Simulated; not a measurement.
Data:

End structure of the (111) surface of spinel ZnGa2O4 in its 1x1 cell (cut with top plane Zn, bottom plane Zn), relaxed from an ideal cut (the real face may reconstruct), outermost plane spacing 0.67 Å in the ideal cut (one of several cuts of this face), with 0.5 Zn, 2 O a cell over the bulk's ratio:

```
CELL_PARAMETERS angstrom
      5.97378     0.00000     0.00000
     -2.98689     5.17345     0.00000
      0.00000     0.00000    29.50000
ATOMIC_POSITIONS crystal
  Zn 0.33333 0.66667 0.28618
  O  0.51038 0.48962 0.29731
  O  0.51038 0.02076 0.29731
  O  0.97924 0.48962 0.29731
  O  0.00000 0.00000 0.30201
  Ga 0.83235 0.16765 0.33267
  Ga 0.83235 0.66471 0.33267
  Ga 0.33529 0.16765 0.33267
  O  0.66667 0.33333 0.36968
  O  0.69548 0.84774 0.37485
  O  0.15226 0.30452 0.37485
  O  0.15226 0.84774 0.37485
  Zn 0.33333 0.66667 0.39725
  Ga 0.00000 0.00000 0.41684
  Zn 0.66667 0.33333 0.43708
  O  0.84855 0.15145 0.46060
  O  0.84855 0.69709 0.46060
  O  0.30291 0.15145 0.46060
  O  0.33333 0.66667 0.46472
  Ga 0.16667 0.83333 0.50000
  Ga 0.16667 0.33333 0.50000
  Ga 0.66667 0.83333 0.50000
  O  0.00000 0.00000 0.53528
  O  0.03042 0.51521 0.53940
  O  0.48479 0.96958 0.53940
  O  0.48479 0.51521 0.53940
  Zn 0.66667 0.33333 0.56292
  Ga 0.33333 0.66667 0.58316
  Zn 0.00000 0.00000 0.60275
  O  0.18107 0.81893 0.62515
  O  0.18107 0.36215 0.62515
  O  0.63785 0.81893 0.62515
  O  0.66667 0.33333 0.63032
  Ga 0.50097 0.49903 0.66733
  Ga 0.50097 0.00193 0.66733
  Ga 0.99807 0.49903 0.66733
  O  0.33333 0.66667 0.69799
  O  0.35409 0.17704 0.70269
  O  0.82296 0.64591 0.70269
  O  0.82296 0.17704 0.70269
  Zn 0.00000 0.00000 0.71383
```

Model: 41-atom slab, Ga11O24Zn6, 13.4 Å thick at the start, 5x5x1 mesh, Fermi-Dirac 0.025 eV, dipole correction, single point; on the structure that PBE left under its start's symmetry; spin-polarised from one start with parallel moments (other orders not tried), ending with about 3.0 μB a cell; orders that need a larger cell were not tried, no spin-orbit, no U. The slab shows no gap over 0.04 eV on its mesh. The program's check for a lower electronic state was not made.

Q: What work function of the top face does r2SCAN, at the PBE geometry and the start's symmetry run with an electronic-structure code give?

A: 6.95 eV

Q: Give the ionisation potential (bulk valence edge below the top vacuum level) at the level r2SCAN, at the PBE geometry and the start's symmetry.

A: 7.05 eV
